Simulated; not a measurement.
**Be2C: strain along the normal**

Be2C (antifluorite, Fm-3m, 6.758 Å³/atom at rest) under an equal strain ε in the (001) plane with the normal axis free, as in a coherent film. PBE in a plane-wave DFT program (PAW, default set), 420 eV, 13×13×13 Γ-centred mesh, Fermi-Dirac smearing 0.05 eV; ions are relaxed within the symmetry of each cell.

Here s stands for strain and y for normal strain.

| strain (%) | normal strain (%) |
|---|---|
| -1.50 | 0.10 |
| -1.00 | 0.06 |
| -0.50 | 0.03 |
| 0.00 | 0.00 |
| 0.50 | -0.03 |
| 1.00 | -0.06 |
| 1.50 | -0.08 |
| 3.00 | ? |

Fit y against s with a straight line, and predict the withheld value at s = 3.00.

Means: s 0, y 0.003. About the means, the sum of products is -0.42000 and the sum of squares of s is 7.0000; the slope is their ratio. Least squares gives y = 0.003 - 0.0600·s. Residuals (row less fit): 0.007, -0.003, -0.003, -0.003, -0.003, -0.003, 0.007; standard error 0.005 (degrees of freedom: 5). The slope, -0.06, is the elastic response of the normal axis, −2C12/C11 for this plane. At the withheld row, y = 0.003 - 0.0600 × 3.0 = -0.177%. The calculation gives -0.14%, 0.037% above the prediction (15.4 % of the range of y in the table). The row lies outside the fitted rows, so this is an extrapolation. The residuals are positive at both ends and negative between, which already hints at the upward curvature behind the miss.

One order more, fitted to all 13 runs of the series, follows each within 0.01, so the miss is the next term of a smooth law. Rows are the converged runs of the series near zero and its far end; series whose fitted rows scatter by over a few per cent of the range, as at a crossing or softening among them, aren't shown in this form. Most that stay on the fit to the last digits aren't either.
